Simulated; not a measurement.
Input:

```xyz
2
Lattice="4.0057 0.0000 0.0000 0.0000 4.0057 0.0000 2.0028 2.0028 2.8324" Properties=species:S:1:pos:R:3 pbc="T T T"
Zn     0.0000     0.0000     0.0000
Se     2.0028     4.0057     1.4162
```

Space group of this cell: F-43m, zinc blende. The cell is taken as given.

Calculation: r2SCAN (plane waves, PAW).

The current runs along the normal of the first two printed vectors; no spin-orbit coupling. Scaled by the factor s: all lengths (ions clamped). The meshes follow the cell: 12×12×12 and 8×8 across at s = 0.98, 10×10×10 and 8×8 across at s = 1.00, 10×10×10 and 8×8 across at s = 1.02.

```tsv
s	mean pressure (GPa)	slowest mid-gap decay constant κ (1/Å)
0.98	4.5	0.138
1.00	0.0	0.125
1.02	-3.4	?
```

Take the slope of the slowest mid-gap decay constant κ against ln s from the two given rows, extrapolate to s = 1.02, and say what the run there gives.

Slope = (0.138 − 0.125) / ln 0.98 = -0.643 1/Å. The line gives 0.125 + (-0.643) × ln 1.02 = 0.112 1/Å. The run gives 0.111 1/Å, which agrees with the line within the rounding of the given values.
